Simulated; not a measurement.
Total energies of slabs of the (10-10) face of wurtzite ZnO (17.361 Å² a face), relaxed in the 1x1 cell at growing thickness on one mesh; they count from the potentials' own zero. For a series of one composition E(N) = N·e + 2γA once the faces are apart.

These are PBE (plane waves to 420 eV, PAW) values and carry that method's errors.

```tsv
slab	atoms N	E (eV)
8 atoms	8	-15545.730
12 atoms	12	-23319.280
16 atoms	16	?
20 atoms	20	-38866.634
24 atoms	24	-46640.325
28 atoms	28	-54414.018
36 atoms	36	-69961.404
```

### Question
Fit a straight line y = a·x + b by least squares to the 6 complete rows (x: atoms N; y: E (eV)).

### Answer
the means are x̄ = 21.3333333 and ȳ = -41457.89850; Σ(x − x̄)² = 533.33 and Σ(x − x̄)(y − ȳ) = -1036489.72, so a = -1943.41823 and b = ȳ − a·x̄ = 1.6903. The largest residual is 0.0745. The slope estimates the bulk energy an atom on this mesh, and γ = b/2A = 0.78 J/m² (1 eV/Å² = 16.02 J/m²); the thickest slab against a separate bulk run gives 0.85 J/m². The fit comes out low mostly because the 8-atom slab is too thin for its faces to be apart: it has the largest residual, lies below the line and tilts it.

### Question
What does the line predict for the withheld row, 16 atoms, and what did the calculation give?

### Answer
the line gives -31093.001; the calculation gave -31092.946, a miss of 0.055. That is far above rounding and comes mostly from the 8-atom slab, which pulls the line down at the thin end.
